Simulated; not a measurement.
```yaml
crystal:
  lattice:
    - [4.02643, 0.00000, 0.00000]
    - [0.00000, 4.02643, 0.00000]
    - [0.00000, 0.00000, 31.35807]
  atoms:
    - { symbol: Ca, position: [0.00000, 0.00000, 0.00234] }
    - { symbol: O, position: [0.50000, 0.50000, 0.99859] }
    - { symbol: Ti, position: [0.50000, 0.50000, 0.05943] }
    - { symbol: O, position: [0.50000, 0.00000, 0.05889] }
    - { symbol: O, position: [0.00000, 0.50000, 0.05889] }
    - { symbol: Ca, position: [0.00000, 0.00000, 0.12217] }
    - { symbol: O, position: [0.50000, 0.50000, 0.12024] }
    - { symbol: Ti, position: [0.50000, 0.50000, 0.18108] }
    - { symbol: O, position: [0.50000, 0.00000, 0.18090] }
    - { symbol: O, position: [0.00000, 0.50000, 0.18090] }
    - { symbol: Ca, position: [0.00000, 0.00000, 0.24189] }
    - { symbol: O, position: [0.50000, 0.50000, 0.24189] }
    - { symbol: Ti, position: [0.50000, 0.50000, 0.30270] }
    - { symbol: O, position: [0.50000, 0.00000, 0.30288] }
    - { symbol: O, position: [0.00000, 0.50000, 0.30288] }
    - { symbol: Ca, position: [0.00000, 0.00000, 0.36160] }
    - { symbol: O, position: [0.50000, 0.50000, 0.36354] }
    - { symbol: Ti, position: [0.50000, 0.50000, 0.42435] }
    - { symbol: O, position: [0.50000, 0.00000, 0.42489] }
    - { symbol: O, position: [0.00000, 0.50000, 0.42489] }
    - { symbol: Ca, position: [0.00000, 0.00000, 0.48144] }
    - { symbol: O, position: [0.50000, 0.50000, 0.48519] }
    - { symbol: Nb, position: [0.50000, 0.50000, 0.54940] }
    - { symbol: O, position: [0.50000, 0.00000, 0.54441] }
    - { symbol: O, position: [0.00000, 0.50000, 0.54441] }
    - { symbol: K, position: [0.00000, 0.00000, 0.61377] }
    - { symbol: O, position: [0.50000, 0.50000, 0.61117] }
    - { symbol: Nb, position: [0.50000, 0.50000, 0.67829] }
    - { symbol: O, position: [0.50000, 0.00000, 0.67696] }
    - { symbol: O, position: [0.00000, 0.50000, 0.67696] }
    - { symbol: K, position: [0.00000, 0.00000, 0.74189] }
    - { symbol: O, position: [0.50000, 0.50000, 0.74189] }
    - { symbol: Nb, position: [0.50000, 0.50000, 0.80549] }
    - { symbol: O, position: [0.50000, 0.00000, 0.80682] }
    - { symbol: O, position: [0.00000, 0.50000, 0.80682] }
    - { symbol: K, position: [0.00000, 0.00000, 0.87001] }
    - { symbol: O, position: [0.50000, 0.50000, 0.87261] }
    - { symbol: Nb, position: [0.50000, 0.50000, 0.93438] }
    - { symbol: O, position: [0.50000, 0.00000, 0.93937] }
    - { symbol: O, position: [0.00000, 0.50000, 0.93937] }
```

Method: PBE (plane waves to 420 eV, PAW). Spin–orbit coupling is left out; the runs are not spin-polarised. Its k-point mesh 9×9×2, Fermi–Dirac width 0.05 eV.

This cell holds two materials in layers. Name them, and give its gap.

A (001) superlattice of 4 unit cells of CaTiO3 and 4 of KNbO3 (both in the cubic perovskite type), in-plane lattice that of KNbO3; the first cation plane of KNbO3 is replaced by that of CaTiO3, so both interfaces are alike; the cell holds Ca5O24Ti4Nb4K3 (CaTiO3 and KNbO3 held in this type, which need not be the stable form; untilted and non-polar, as the cell's symmetry holds it, where a distortion can lie lower).
The strain of bulk CaTiO3 held on this lattice, in plane and along the normal is +3.71 %, then -1.91 %, the PBE gap of the superlattice by band count is none: the Ca plane in place of a K plane brings one electron per cell too many for filled valence bands, which goes into the conduction bands, so that the cell is metallic by doping, and the band offsets is not given, since the middle of a layer isn't like its bulk (the averaged potential bends, or planes rumple or pair).
